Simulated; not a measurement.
**Cs2SnI6: response to strain**

The parent structure is Cs2SnI6 (space group Fm-3m, No. 225; a = 12.0331 Å). Axes: x, y, z lie along the cube axes.

Strains are applied to the cell and any free atomic positions relax.

All numbers come from PBE (PAW; 420 eV plane waves; no spin-orbit coupling).

Candidates:
(a) uniaxial strain ε_xx = +2.98 %
(b) uniaxial strain ε_zz = +5.67 %
(c) uniaxial strain ε_xx = +1.15 %

Notes on the quantities. energy relative to the base: free energy F.

Q: Order them by energy relative to the base, lowest first.

A: (c) uniaxial strain ε_xx = +1.15 % (+0.2 meV/atom), (a) uniaxial strain ε_xx = +2.98 % (+1.2 meV/atom), (b) uniaxial strain ε_zz = +5.67 % (+4.1 meV/atom)

No phonon test of stability was made.
